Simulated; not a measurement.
**CoO, pressure series**

The parent structure is CoO in the rock salt structure (space group Fm-3m, No. 225; a = 4.248 Å; ferromagnetic).

Cell and atoms are relaxed at each pressure.

Level of theory: PBE, spin-orbit coupling left out.

Notes on the quantities. enthalpy: H = E + PV relative to the base's energy.

| change | shortest interatomic distance | enthalpy |
|---|---|---|
| base | 4.014 bohr | – |
| pressure −2 GPa | ? | -0.12 eV/atom |
| pressure −1 GPa | 4.022 bohr | -0.06 eV/atom |
| pressure 0.3 GPa | 4.011 bohr | +0.02 eV/atom |
| pressure 0.7 GPa | 4.008 bohr | +0.04 eV/atom |
| pressure 1.5 GPa | 4.002 bohr | +0.09 eV/atom |
| pressure 3 GPa | 3.990 bohr | +0.18 eV/atom |
| pressure 5 GPa | 3.974 bohr | +0.29 eV/atom |
| pressure 7.5 GPa | 3.955 bohr | +0.44 eV/atom |
| pressure 10 GPa | 3.938 bohr | +0.58 eV/atom |

What belongs in the blanks?


- pressure −2 GPa, shortest interatomic distance: 4.030 bohr

Load acts through the strain it causes; cell and atoms are relaxed under it. Stability against distortions was not tested. Competing high-pressure phases were not computed. No Hubbard U is applied and the magnetic state is the run's own (CoO ferromagnetic); small cells can't hold the antiferromagnetic order that many such compounds have, so gaps and moments can be off. In its common phase, real CoO is an antiferromagnetic insulator at low temperature.
